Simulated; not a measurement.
KBr: pressure series

Consider KBr in the rock salt structure (space group Fm-3m, No. 225; a = 6.7055 Å).

Cell and atoms are relaxed at each pressure.

Computed with PBE, no SOC.

| case | band gap | electron mass | lattice parameter a |
|---|---|---|---|
| base | 4.31 eV | 0.39 mₑ (at Γ) | 6.705 Å |
| pressure −2 GPa | 3.65 eV | 0.45 mₑ (at Γ) | 7.418 Å |
| pressure −1 GPa | 4.09 eV | 0.41 mₑ (at Γ) | 6.914 Å |
| pressure 0.3 GPa | 4.37 eV | 0.38 mₑ (at Γ) | 6.657 Å |
| pressure 0.7 GPa | 4.43 eV | 0.38 mₑ (at Γ) | 6.601 Å |
| pressure 1.5 GPa | 4.55 eV | 0.37 mₑ (at Γ) | 6.508 Å |
| pressure 3 GPa | 4.74 eV | 0.36 mₑ (at Γ) | 6.370 Å |
| pressure 5 GPa | [?] | [?] | [?] |
| pressure 7.5 GPa | 5.17 eV | 0.33 mₑ (at Γ) | 6.104 Å |
| pressure 10 GPa | 5.33 eV | 1.2 mₑ along k, 0.40 mₑ across (at X) | 6.002 Å |

Problem. Fill in the withheld entries from the trend.

Solution. 
- pressure 5 GPa, band gap: 4.95 eV
- pressure 5 GPa, electron mass: 0.35 mₑ (at Γ)
- pressure 5 GPa, lattice parameter a: 6.233 Å

Load acts through the strain it causes; cell and atoms are relaxed under it. Effective masses come from finite differences of ±0.01 Å⁻¹. Along k means along the line from Γ to the band edge. Stability against distortions was not tested. No other phases were tried under pressure.
